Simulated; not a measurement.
Start from NaCl in the rock salt structure (space group Fm-3m, No. 225; a = 5.6956 Å). Axes: x, y, z lie along the cube axes.

Calculations: PBE (plane waves to 420 eV, PAW, no SOC), earlier PAW set.

Free-standing slabs (2 atom(s) a layer) normal to the z axis with 15 Å of vacuum; in-plane cell held at bulk.

One change was made to it. Results:

```tsv
quantity	base	after
gap character	–	direct at Γ
shortest interatomic distance	2.848 Å	2.803 Å
valence-band top at Γ (three highest levels, from the VBM)	0.00, 0.00, 0.00 eV	0.00, 0.00, -0.20 eV
excess energy per area of both faces (slab less bulk energy over the cell's area: twice a surface energy)	–	0.28 J/m²
```

Q: Which of these changes matches the shifts?
A. 7 layers
B. 2 layers
C. 6 layers

A: B, 2 layers. For comparison, the valence-band top at Γ in the other runs: 7 layers gives 0.00, 0.00, -0.03 eV; 6 layers gives 0.00, 0.00, -0.04 eV.

The excess energy carries the mismatch between the slab's and the bulk's meshes. Whether these cells are dynamically stable was not tested. Labels are those of the standard path for the cell's own space group.

The program is a code for electronic structure.
